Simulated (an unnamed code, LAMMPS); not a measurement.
Pair distribution: Amorphous carbon, 1000 atoms, cooled at 50 K/ps under 10 GPa

Cell 20.85 × 20.85 × 20.85 Å, C1000, 1000 atoms. Prepared with LCBOP (C.lcbop) (LAMMPS): heated to 4700 K at 1.8 g/cm3, cooled to 500 K at 50 K/ps under 10 GPa, released and minimised. 

Computed with PBE, support functions at accuracy medium on the grid of 420 eV (PAW; the unnamed code).

Geometry partly relaxed: the largest remaining force component is 1.302 eV/Å.

```
r (Å)   g(r)
-----  -----
1.050  0.000
1.150  0.000
1.250  0.037
1.350   2.22
1.450   6.45
1.550   1.59
1.650  0.122
1.750  0.019
1.850  0.004
1.950  0.004
2.050  0.034
2.150  0.122
2.250  0.413
2.350   1.34
2.450   2.25
2.550   1.88
2.650   1.22
2.750  0.768
2.850  0.676
2.950  0.666
3.050  0.821
3.150  0.873
3.250  0.965
3.350  0.898
3.450  0.985
3.550   1.05
3.650   1.20
3.750   1.28
3.850   1.16
3.950  0.943
4.050  0.859
4.150  0.925
4.250  0.963
4.350   1.00
4.450   1.03
4.550   1.01
4.650   1.06
4.750   1.07
4.850   1.07
4.950   1.01
5.050  0.976
5.150  0.937
5.250  0.921
5.350  0.977
5.450  0.979
5.550  0.987
5.650   1.01
5.750   1.03
5.850   1.03
5.950   1.02
6.050   1.03
6.150  0.952
6.250  0.972
6.350   1.01
6.450   1.00
6.550  0.956
6.650  0.954
6.750  0.994
6.850   1.01
6.950   1.01
```

Question: What do the first shell and the bonding look like?

Answer: 
- coordination (neighbours within 1.679 Å): 2.7 % 2-fold, 92.2 % 3-fold, 5.1 % 4-fold
- C-C bonds, mean ± spread: 1.452 ± 0.057 Å
- bond angles, mean ± spread: 118.3° ± 12.4°
